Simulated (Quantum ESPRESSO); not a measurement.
## Worked example: self-consistent single point of SrBi3 (Pm-3m, 4 atoms in the cell) in Quantum ESPRESSO

Level of theory: PBEsol, PseudoDojo standard norm-conserving (PBESOL) pseudopotentials (plane waves; Quantum ESPRESSO). Spin–orbit coupling is left out, though it markedly shifts and splits the bands of a heavy element like Bi.

The input file:

```fortran
&CONTROL
 calculation = 'scf'
 prefix = 'scf'
 outdir = './tmp'
 pseudo_dir = './'
 tprnfor = .true.
 tstress = .true.
/
&SYSTEM
 ibrav = 1
 celldm(1) = 9.5425386732
 nat = 4
 ntyp = 2
 ecutwfc = 70
 occupations = 'smearing'
 smearing = 'gauss'
 degauss = 0.0073499
/
&ELECTRONS
 conv_thr = 1.0d-9
 mixing_beta = 0.7
/
ATOMIC_SPECIES
Sr    87.6200  Sr.upf
Bi   208.9804  Bi.upf
ATOMIC_POSITIONS {crystal}
Sr    0.0000000000    0.0000000000    0.0000000000
Bi    0.5000000000    0.5000000000    0.0000000000
Bi    0.0000000000    0.5000000000    0.5000000000
Bi    0.5000000000    0.0000000000    0.5000000000
K_POINTS {automatic}
5 5 5  0 0 0
```

Output (repeated stretches shortened):

```
     G-vector sticks info
     --------------------
     sticks:   dense  smooth     PW     G-vecs:    dense   smooth      PW
     Sum        2025    2025    561                68699    68699   10059

     bravais-lattice index     =            1
     lattice parameter (alat)  =       9.5425  a.u.
     unit-cell volume          =     868.9440 (a.u.)^3
     number of atoms/cell      =            4
     number of atomic types    =            2
     number of electrons       =        55.00
     number of Kohn-Sham states=           34
     kinetic-energy cutoff     =      70.0000  Ry
     charge density cutoff     =     280.0000  Ry
     scf convergence threshold =      1.0E-09
     mixing beta               =       0.7000
     number of iterations used =            8  plain     mixing
     Exchange-correlation= PBESOL
                           (   1   4  10   8   0   0   0)

     crystal axes: (cart. coord. in units of alat)
               a(1) = (   1.000000   0.000000   0.000000 )
               a(2) = (   0.000000   1.000000   0.000000 )
               a(3) = (   0.000000   0.000000   1.000000 )

     reciprocal axes: (cart. coord. in units 2 pi/alat)
               b(1) = (  1.000000  0.000000  0.000000 )
               b(2) = (  0.000000  1.000000  0.000000 )
               b(3) = (  0.000000  0.000000  1.000000 )

     ./Sr.upf
     Pseudo is Norm-conserving + core correction, Zval = 10.0
     Using radial grid of 1834 points,  6 beta functions with:

     ./Bi.upf
     Pseudo is Norm-conserving + core correction, Zval = 15.0
     Using radial grid of 1474 points,  8 beta functions with:

     atomic species   valence    mass     pseudopotential
     Sr               10.00    87.62000     Sr( 1.00)
     Bi               15.00   208.98040     Bi( 1.00)

     48 Sym. Ops., with inversion, found

   Cartesian axes

     site n.     atom                  positions (alat units)
         1        Sr     tau(   1) = (   0.0000000   0.0000000   0.0000000  )
         2        Bi     tau(   2) = (   0.5000000   0.5000000   0.0000000  )
         3        Bi     tau(   3) = (   0.0000000   0.5000000   0.5000000  )
         4        Bi     tau(   4) = (   0.5000000   0.0000000   0.5000000  )

     number of k points=    10  Gaussian smearing, width (Ry)=  0.0073
                       cart. coord. in units 2pi/alat
        k(    1) = (   0.0000000   0.0000000   0.0000000), wk =   0.0160000
        k(    2) = (   0.0000000   0.0000000   0.2000000), wk =   0.0960000
        k(    3) = (   0.0000000   0.0000000   0.4000000), wk =   0.0960000
   [... 7 lines left out ...]

     Dense  grid:    68699 G-vectors     FFT dimensions: (  54,  54,  54)

     Initial potential from superposition of free atoms

     starting charge      54.9899, renormalised to      55.0000

     Self-consistent Calculation

     iteration #  1     ecut=    70.00 Ry     beta= 0.70
     Davidson diagonalization with overlap
     ethr =  1.00E-02,  avg # of iterations =  5.6

     Threshold (ethr) on eigenvalues was too large:
     Diagonalizing with lowered threshold

     Davidson diagonalization with overlap
     ethr =  2.38E-05,  avg # of iterations =  7.9

     total energy              =    -558.62048684 Ry
     estimated scf accuracy    <       0.01935772 Ry

     iteration #  2     ecut=    70.00 Ry     beta= 0.70
     Davidson diagonalization with overlap
     ethr =  3.52E-05,  avg # of iterations =  3.5

     total energy              =    -558.62585666 Ry
     estimated scf accuracy    <       0.00605903 Ry

     iteration #  3     ecut=    70.00 Ry     beta= 0.70
     Davidson diagonalization with overlap
     ethr =  1.10E-05,  avg # of iterations =  2.5

     total energy              =    -558.62703449 Ry
     estimated scf accuracy    <       0.00011930 Ry

   [... 3 blocks of this kind left out ...]

     iteration #  7     ecut=    70.00 Ry     beta= 0.70
     Davidson diagonalization with overlap
     ethr =  7.61E-11,  avg # of iterations =  3.6

     total energy              =    -558.62706818 Ry
     estimated scf accuracy    <          1.7E-09 Ry

     iteration #  8     ecut=    70.00 Ry     beta= 0.70
     Davidson diagonalization with overlap
     ethr =  3.11E-12,  avg # of iterations =  3.5

     End of self-consistent calculation

          k = 0.0000 0.0000 0.0000 (  8601 PWs)   bands (ev):

   -24.8897 -12.0079 -12.0079 -12.0079 -11.9970 -11.9282 -11.9282 -11.9056
   -11.9056 -11.9056 -11.8897 -11.8897 -11.8236 -11.8192 -11.8192 -11.8192
    -6.9533  -6.9533  -6.9533  -1.8495   1.2143   1.2143   7.3856   7.3856
     7.3856  11.1475  11.1475  11.1475  12.1643  12.7613  12.7615  13.5370
    13.5370  13.5370

          k = 0.0000 0.0000 0.2000 (  8581 PWs)   bands (ev):

   -24.8895 -12.0058 -11.9913 -11.9913 -11.9883 -11.9275 -11.9192 -11.9077
   -11.9066 -11.9066 -11.8982 -11.8895 -11.8372 -11.8372 -11.8319 -11.8192
    -6.9704  -6.9488  -6.9488  -1.6407   0.8274   1.2496   7.5328   7.5328
     7.7272  10.0623  10.5573  10.5573  12.0103  12.9721  13.0929  13.0929
    13.3446  13.5199

   [... 8 blocks of this kind left out ...]

     the Fermi energy is    10.6428 ev

!    total energy              =    -558.62706818 Ry
     estimated scf accuracy    <          6.2E-11 Ry
     smearing contrib. (-TS)   =      -0.00121435 Ry
     internal energy E=F+TS    =    -558.62585383 Ry

     The total energy is F=E-TS. E is the sum of the following terms:
     one-electron contribution =    -154.85043129 Ry
     hartree contribution      =     108.01576119 Ry
     xc contribution           =    -144.00865618 Ry
     ewald contribution        =    -367.78252756 Ry

     convergence has been achieved in   8 iterations

     Forces acting on atoms (cartesian axes, Ry/au):

     atom    1 type  1   force =     0.00000000    0.00000000    0.00000000
   [... zero for the other atoms too ...]

     Total force =     0.000000     Total SCF correction =     0.000000

          total   stress  (Ry/bohr**3)                   (kbar)     P=      -18.12
  -0.00012319   0.00000000   0.00000000          -18.12        0.00        0.00
   0.00000000  -0.00012319   0.00000000            0.00      -18.12        0.00
   0.00000000   0.00000000  -0.00012319            0.00        0.00      -18.12

   JOB DONE.
```

The run converged in 8 iterations.

The starting cell comes from a database of computed structures (which also holds hypothetical and non-ambient phases and stackings), without a prior relaxation at this level. Its lattice was rescaled by a random factor within 2.5 % of one.

Cost on one core of a shared machine: roughly 28 s.
